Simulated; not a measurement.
# ZnCu2SnS4, response to strain

The reference is ZnCu$_{2}$SnS$_{4}$ (space group I-4, No. 82; a = 5.468 Å, c = 10.935 Å). Axes: x, y, z lie along a, b, c of the conventional cell.

Strains are applied to the cell and any free atomic positions relax.

Calculations: PBE, no spin-orbit coupling.

Notes on the quantities. energy relative to the base: free energy F; pressure: mean of the normal stresses, compression positive.

| variant | energy relative to the base | pressure | shortest interatomic distance |
|---|---|---|---|
| base | 0 meV/atom | 0.0 GPa | 231.7 pm |
| uniaxial strain ε_xx = +0.75 % | +0.3 meV/atom | -0.5 GPa | 232.3 pm |
| uniaxial strain ε_xx = +1.50 % | +1.3 meV/atom | -1.0 GPa | 232.9 pm |
| uniaxial strain ε_xx = +2.25 % | ? | ? | 233.5 pm |
| uniaxial strain ε_xx = +3.00 % | +5.1 meV/atom | ? | ? |

**Question.** Some entries are withheld; estimate them.

**Answer.** 
- uniaxial strain ε_xx = +2.25 %, energy relative to the base: +2.9 meV/atom
- uniaxial strain ε_xx = +2.25 %, pressure: -1.4 GPa
- uniaxial strain ε_xx = +3.00 %, pressure: -1.9 GPa
- uniaxial strain ε_xx = +3.00 %, shortest interatomic distance: 234.1 pm

Whether these cells are dynamically stable was not tested. The final runs are not spin-polarised.
